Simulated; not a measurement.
**What biaxial strain +2.00 %, plane normal [001], relaxed out of plane does to Mg2Ge**

Base system: Mg$_{2}$Ge in the anti-fluorite structure (space group Fm-3m, No. 225; a = 6.421 Å). Axes: x, y, z lie along the cube axes.

The change: tensile biaxial strain of 2.00 % in the plane normal to [001], as in epitaxy on a mismatched substrate; the out-of-plane cell vector and the atoms relax.

Method: PBE, scalar-relativistic without spin-orbit coupling. Settings: 9×9×9 k-points, 0.05 eV Fermi–Dirac smearing.

```tsv
quantity	base	changed	shift
volume per atom	22.06 Å³	22.78 Å³	+0.72 Å³
space group	Fm-3m (No. 225)	I4/mmm (No. 139)	–
shortest interatomic distance	2.780 Å	2.811 Å	+0.0303 Å
energy relative to the base (free energy F)	0 meV/atom	+6.3 meV/atom	+6.3 meV/atom
pressure (mean of the normal stresses, compression positive)	0.0 GPa	-1.5 GPa	-1.5 GPa
band gap	0.17 eV	zero	–
out-of-plane strain (rough)	–	-0.76 %	–
mean in-plane stress (compression positive) (rough)	–	-2.2 GPa	–
```

Cost of the whole job for the changed cell (relaxation, final SCF and bands): around 15 core-seconds (rough).

Without a gap, meshes like the base's 9×9×9 leave anisotropic stresses uncertain by several tenths of a GPa, and small strain energies with them. Whether these cells are dynamically stable was not tested. All final runs are without spin polarisation. Gaps under 0.05 eV, about the width of the smearing, are given as zero. A zero or small gap of Mg2Ge can be the functional's error rather than a property of the material.
